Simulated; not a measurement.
An unnamed-code run: BN with a change (uniaxial strain ε_yy = +3.11 %); PBEsol (unnamed code), without spin-orbit coupling, earlier PAW set.

Input:

Unnamed-code input:
```yaml
crystal:
  lattice:
    - [0, 1.8586172358, 1.8025576916]
    - [1.8025576916, 0, 1.8025576916]
    - [1.8025576916, 1.8586172358, 0]
  atoms:
    - { symbol: N, position: [0.75, 0.75, 0.75] }
    - { symbol: B, position: [0, 0, 0] }
basis: { ecutwfc: 420, ecutrho_ratio: 4, xc_grid: 2, fft_grid_basis: typed }
kpoints: { mp_grid: { grid: [16, 16, 16] } }
hamiltonian:
  xc: pbesol
  dispersion: none
  pseudopotentials: { paw: { folder: ./paw }, kind: paw }
scf: { occupations: { method: fermi_dirac, width: 0.05 }, convergence: { dr2_threshold: 0.0000000002 } }
relax: { f_tol: 0.005, max_steps: 50 }
output: { forces: true, stress: true }
checkpoint: { write: state.ck, write_every: 1000 }
```

Output:

```
Relaxation: its limit of steps is 50 (relax.max_steps)
WARN dft: RAYON_NUM_THREADS=1 ignored (pool sized by the plan → 1); use --threads N
Pseudopotentials: kind: paw
Pseudopotential: N, paw, valence charge 5
Pseudopotential: B, paw, valence charge 3
Functional definition: PBEsol
Crystal: 2 atoms, lattice volume = 12.078 Å³
Basis set: ecut = 420 eV, 259 PW (Γ), exchange–correlation on 36×36×36 points (8 copies of the dense FFT grid, shifted against one another)
Bands: 8, of which v1, the nominal top of the filled ones, is band 4 counted from 1 (3 counted from 0)
Symmetry: 8 space group operations
Space group: I-4m2 (ITA 119), of the structure as read, at distance tolerance 2.3e-5 Å
k-points: 349 of 4096 (time reversal used)
PAW frozen core: N, regenerated for the run's functional, and the local potential with it
PAW frozen core: B, regenerated for the run's functional, and the local potential with it
Initial density: superposition of atomic densities (chi_scale 0.1, normalization cell, long waves kept (reshape's long-wave potential 0.00 eV rms))
Initial wavefunctions: pseudopotential atomic-orbital guess
Eigensolver: davidson
Functional: x = pbesol(κ = 0.804, μ = 0.12345679012345678), c = pbesol(β = 0.046)
SCF iter   1: F=—  HF=-534.408259 eV  |F-HF|=—  |Δ(HF+E_count)|=         —  Δρ=1.35e-1  dr2=1.77e0  ethr=3.10e-3  ⟨swp⟩=4.3  Hψ=17719  notcnv=0
all-band conjugate gradients solve this SCF's bands
preconditioner: auto → none
SCF iter   2: F=—  HF=-533.872425 eV  |F-HF|=—  |Δ(HF+E_count)|=   5.36e-1  Δρ=6.12e-2  dr2=2.44e-1  ethr=3.10e-3  ⟨swp⟩=2.1  Hψ=8266  notcnv=0
SCF iter   3: F=—  HF=-533.818536 eV  |F-HF|=—  |Δ(HF+E_count)|=   5.39e-2  Δρ=2.16e-2  dr2=3.33e-2  ethr=3.05e-3  ⟨swp⟩=3.0  Hψ=5205  notcnv=0
SCF iter   4: F=—  HF=-533.812785 eV  |F-HF|=—  |Δ(HF+E_count)|=   5.75e-3  Δρ=2.57e-3  dr2=2.81e-4  ethr=4.16e-4  ⟨swp⟩=3.0  Hψ=5565  notcnv=0
SCF iter   5: F=—  HF=-533.812828 eV  |F-HF|=—  |Δ(HF+E_count)|=   4.28e-5  Δρ=2.29e-4  dr2=3.19e-6  ethr=3.51e-6  ⟨swp⟩=1.8  Hψ=3449  notcnv=0
SCF iter   6: F=—  HF=-533.812827 eV  |F-HF|=—  |Δ(HF+E_count)|=   1.23e-6  Δρ=1.87e-5  dr2=9.46e-9  ethr=3.98e-8  ⟨swp⟩=2.6  Hψ=4282  notcnv=0
SCF iter   7: F=—  HF=-533.812827 eV  |F-HF|=—  |Δ(HF+E_count)|=   4.37e-8  Δρ=1.84e-6  dr2=2.53e-10  ethr=1.18e-10  ⟨swp⟩=2.2  Hψ=4187  notcnv=0
SCF iter   8: F=-533.812827 eV  HF=-533.812827 eV  |F-HF|=2.27e-13  |Δ(HF+E_count)|=  5.06e-11  Δρ=1.79e-7  dr2=2.58e-12  ethr=2.50e-12  ⟨swp⟩=3.7  Hψ=7425  notcnv=0
SCF 1 converged in 8 iterations: F = -533.812827 eV  dr2 = 2.58e-12
relax step   1: F+E_penalty+E_count = -533.81282673 eV  Δ(F+E_penalty+E_count) = +0.000e0 eV  max|allowed force component| = 1.943e-16 eV/Å  Δτ_max = 0.0000 Å  (8 SCF iters, accepted)
the relaxation is at rest under the 8 symmetry operations that the run kept from its start: a minimum is not shown …
SCF converged after 8 iterations
Free energy (F): -533.812827 eV
Harris-Foulkes:  -533.812827 eV  (|F-HF|=2.27e-13)
Internal energy: -533.812827 eV  (E = F + TS)
E sigma→0 (E₀):  -533.812827 eV
Fermi energy:    12.886020 eV
--- Per-component energies (eV) ---
  E_band       = 23.905982
  E_kinetic    = 181.664152
  E_local      = -160.195435  (includes V_loc(G=0)·N_el)
  E_nonlocal   = 42.253879
  E_hartree    = 48.904110
  E_xc         = -92.112553
  E_vxc        = -114.325367  (∫ρ·V_xc dr)
  E_paw        = -198.608357  (= ΣΔE_a)
  E_vpaw       = -23.300396  (= ΣTr[D̂ρ^β])
  E_aug_tail   = 0.000944  (compensation charges beyond the density's cutoff)
  E_ewald      = -355.762376
  E_core_change = 0.042810  (= ΣΔE_core)
  E_smearing   = -0.000000  (= −TS)
  E_closure    = 0.000000  (closes the sum)
  Σ components = -533.812827   (vs F -533.812827, Δ=0.00e0)
  [band-id]    e_kinetic+e_local+e_nonlocal+2·e_hartree+e_vxc+e_vpaw+e_augmentation_tail = 23.905997   (vs E_band 23.905982, Δ=1.45e-5)
--- Forces (eV/Å), atoms counted from 1 ---
  atom   1  N      0.00000000     0.00000000     0.00000000
  atom   2  B     -0.00000000    -0.00000000    -0.00000000
  max |Σ_I F_I| component: 2.78e-16 eV/Å
--- Stress (GPa, compression-positive) ---
       -4.831971       0.000000       0.000000
       -0.000000     -23.799203      -0.000000
        0.000000      -0.000000      -4.831971
  P = ⅓ Tr σ = -11.1544 GPa (-111.544 kbar)
  The stress holds the Pulay correction. Without it, at fixed plane waves, as pw.x and ABINIT print it: P = -11.7789 GPa
  The stress includes an estimate of the error left by incomplete SCF convergence (largest component -0.0000 GPa).
--- Band table ---
  band table: none
--- Relaxed structure (1 steps of the walk, 1 accepted, 0 SCFs on fresh bases) ---
  F+E_penalty+E_count = -533.81282673 eV   max|allowed force component| = 1.943e-16 eV/Å
  atoms:
    - { symbol: N, position: [0.7499999999999999, 0.7500000000000001, 0.75] }
    - { symbol: B, position: [0.0, 0.0, 0.0] }
```

No phonon test of stability was made. The cell was made from BN in the zinc blende structure (space group F-43m, No. 216) by this change: uniaxial strain ε_yy = +3.11 %.
